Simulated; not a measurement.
# Element substitutions in hypothetical ReO3 type FeBr3

The reference is FeBr3 in the ReO3 type structure (space group Pm-3m, No. 221; ferromagnetic; a hypothetical phase, not in the database extracts checked).

Space group Pm-3m (No. 221); a = b = c = 5.0947 Å, α = β = γ = 90.00°

| atom | site | symmetry | x | y | z |
|---|---|---|---|---|---|
| Fe | 1a | m-3m | 0.0000 | 0.0000 | 0.0000 |
| Br | 3d | 4/mm.m | 0.0000 | 0.0000 | 0.5000 |

Each row replaces one element on all its sites; cell and atoms are relaxed.

Method: plane-wave PAW DFT at the r2SCAN level (unnamed code 500 eV), scalar-relativistic without spin-orbit coupling.

Candidates:
(a) Fe → Ni
(b) Fe → Pd
(c) Br → As
(d) Fe → Tl

Before the change:

```
Property                  Value
-------------------  ----------
Lattice parameter a  9.628 bohr
```

### Question
Order them by lattice parameter a, highest first.

### Answer
(d) Fe → Tl (10.486 bohr), (b) Fe → Pd (9.622 bohr), (a) Fe → Ni (9.414 bohr), (c) Br → As (8.786 bohr)

Relaxations started from symmetric cells, and stability against distortions was not tested. As relaxed here, NiBr3, PdBr3, FeAs3 and TlBr3 are hypothetical phases, not in the database extracts checked. No Hubbard U is applied and the magnetic state is the run's own (NiBr3 ferromagnetic; FeBr3 ferromagnetic); small cells can't hold the antiferromagnetic order that many such compounds have, so gaps and moments can be off. Spin-polarised in the final run: NiBr3, base and FeAs3; the other runs are not. An odd electron count without spin: PdBr3.
